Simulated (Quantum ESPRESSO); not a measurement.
Worked example: self-consistent single point of Zn13Co (C2/m, 14 atoms in the cell) in Quantum ESPRESSO.

Computed with PBEsol, PSlibrary ultrasoft (PBE) pseudopotentials (plane waves; Quantum ESPRESSO).

```
CELL_PARAMETERS angstrom
      5.39476    -3.79090     0.00000
      5.39476     3.79090     0.00000
     -1.01094     0.00000     5.01777
ATOMIC_POSITIONS crystal
  Zn 0.00000 0.00000 0.00000
  Zn 0.61342 0.61342 0.93374
  Zn 0.38658 0.38658 0.06626
  Zn 0.22177 0.22177 0.37047
  Zn 0.77823 0.77823 0.62953
  Zn 0.37117 0.78197 0.31828
  Zn 0.62883 0.21803 0.68172
  Zn 0.21803 0.62883 0.68172
  Zn 0.78197 0.37117 0.31828
  Zn 0.35628 0.99642 0.79905
  Zn 0.64372 0.00358 0.20095
  Zn 0.00358 0.64372 0.20095
  Zn 0.99642 0.35628 0.79905
  Co 0.00000 0.00000 0.50000
```

Reference input (self-consistent single point, DFT, PBEsol, plane waves, PSlibrary ultrasoft (PBE) pseudopotentials): ecutwfc = 50 Ry; ecutrho = 300 Ry; occupations = smearing; smearing = marzari-vanderbilt; degauss = 0.0036749 Ry; input_dft = pbesol; potentials = {Zn: Zn.pbe-dn-rrkjus_psl.1.0.0.UPF, Co: Co.pbe-n-rrkjus_psl.1.0.0.UPF}; K_POINTS = automatic 3 3 4 1 1 1; conv_thr = 1e-10 Ry; mixing_beta = 0.7. This run's input differs from it in these lines:

```diff
@@ -13,3 +13,3 @@
  ecutwfc = 50
- ecutrho = 300
+ ecutrho = 150
  occupations = 'smearing'
```

Log, with long lists cut:

```
     Self-consistent Calculation

     iteration #  1     ecut=    50.00 Ry     beta= 0.70

     total energy              =   -1996.03821723 Ry
     estimated scf accuracy    <       2.53318544 Ry

     iteration #  2     ecut=    50.00 Ry     beta= 0.70
     Minimization algorithm failed to find Fermi energy: reverting to bisection
     Possible cause: smearing is larger than the electronic band-gap.

     total energy              =   -1996.55054371 Ry
     estimated scf accuracy    <      59.47007550 Ry

     iteration #  3     ecut=    50.00 Ry     beta= 0.70

     total energy              =   -1998.05320615 Ry
     estimated scf accuracy    <       4.57862284 Ry

   [... 12 blocks of this kind left out ...]

     iteration # 16     ecut=    50.00 Ry     beta= 0.70

     total energy              =   -1998.07299571 Ry
     estimated scf accuracy    <          1.6E-10 Ry

     iteration # 17     ecut=    50.00 Ry     beta= 0.70
     End of self-consistent calculation

     the Fermi energy is    11.2542 ev

!    total energy              =   -1998.07299571 Ry
     estimated scf accuracy    <          2.0E-11 Ry
     smearing contrib. (-TS)   =      -0.00028423 Ry
     internal energy E=F+TS    =   -1998.07271148 Ry

     convergence has been achieved in  17 iterations

     Forces acting on atoms (cartesian axes, Ry/au):

     atom    1 type  1   force =     0.00000000    0.00000000    0.00000000
     atom    2 type  1   force =     0.00117231    0.00000000    0.00183634
     atom    3 type  1   force =    -0.00117231   -0.00000000   -0.00183634
     atom    4 type  1   force =    -0.00189824   -0.00000000    0.00219736
     atom    5 type  1   force =     0.00189824    0.00000000   -0.00219736
   [... lines left out ...]

     Total force =     0.007470     Total SCF correction =     0.000020

          total   stress  (Ry/bohr**3)                   (kbar)     P=      -90.15
  -0.00064249   0.00000000   0.00005542          -94.51        0.00        8.15
   0.00000000  -0.00063500   0.00000000            0.00      -93.41        0.00
   0.00005542   0.00000000  -0.00056107            8.15        0.00      -82.54

   JOB DONE.
```

The run converged in 17 iterations. Against the reference run the free energy falls by 1.2 meV/atom, the pressure hardly changes (-9.04 to -9.02 GPa) and the largest force moves little (0.073 to 0.075 eV/Å).

The starting cell comes from a database of computed structures (which also holds hypothetical and non-ambient phases and stackings), without a prior relaxation at this level. Its lattice was rescaled by a random factor within 2.5 % of one. Spin polarisation is off.

Cost on one core of a shared machine: roughly 6 min.
